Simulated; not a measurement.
# The (0001) surface of wurtzite AlN, Al-terminated, 2x2 Al vacancy (bottom of the slab: 3 H on 4 bottom sites)

Level of theory: r2SCAN, at the PBE geometry (plane waves to 500 eV, PAW).

Model: 42-atom slab, 11.7 Å thick at the start with caps and adatoms (thin: gaps and levels are the slab's own), 4x4x1 mesh, Fermi-Dirac 0.025 eV, dipole correction, single point; on the structure that PBE left under its start's symmetry; no spin, no spin-orbit, no U. It is one candidate, not shown to be the stable structure of the face.

```yaml
gap_of_the_slab_on_its_k_mesh: 1.50 eV
highest_filled_level_below_the_top_vacuum_level: 3.72 eV
cost: around 90 core-seconds (rough)
```
